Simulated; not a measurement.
## (AlAs)1/(InAs)11 zinc blende (111) superlattice on InP

A (111) superlattice of 1 double layers of AlAs and 11 of InAs (both in the zinc blende type), in-plane lattice that of InP; the cell holds Al1As12In11.

Method: PBE (plane waves to 420 eV, PAW). No spin–orbit coupling; PBE gaps are too small against experiment. Its k-point mesh 9×9×1, Fermi–Dirac width 0.01 eV.

- period = 43.37 Å
- in-plane lattice vector = 4.214 Å
- strain of bulk AlAs held on this lattice, in plane and along the normal = +4.04 %, then -1.83 %
- strain of bulk InAs held on this lattice, in plane and along the normal = -3.66 %, then +2.19 %
- PBE gap of the superlattice over the mesh and listed points off it = under 0.05 eV, a closing that PBE's small gaps can cause

```
CELL_PARAMETERS angstrom
      4.21436     0.00000     0.00000
     -2.10718     3.64974     0.00000
      0.00000     0.00000    43.37331
ATOMIC_POSITIONS crystal
  Al 0.00000 0.00000 0.99807
  As 0.00000 0.00000 0.05511
  In 0.33333 0.66667 0.07775
  As 0.33333 0.66667 0.13913
  In 0.66667 0.33333 0.16176
  As 0.66667 0.33333 0.22322
  In 0.00000 0.00000 0.24587
  As 0.00000 0.00000 0.30735
  In 0.33333 0.66667 0.33001
  As 0.33333 0.66667 0.39149
  In 0.66667 0.33333 0.41416
  As 0.66667 0.33333 0.47563
  In 0.00000 0.00000 0.49831
  As 0.00000 0.00000 0.55978
  In 0.33333 0.66667 0.58247
  As 0.33333 0.66667 0.64393
  In 0.66667 0.33333 0.66663
  As 0.66667 0.33333 0.72808
  In 0.00000 0.00000 0.75078
  As 0.00000 0.00000 0.81222
  In 0.33333 0.66667 0.83491
  As 0.33333 0.66667 0.89632
  In 0.66667 0.33333 0.91906
  As 0.66667 0.33333 0.98092
```
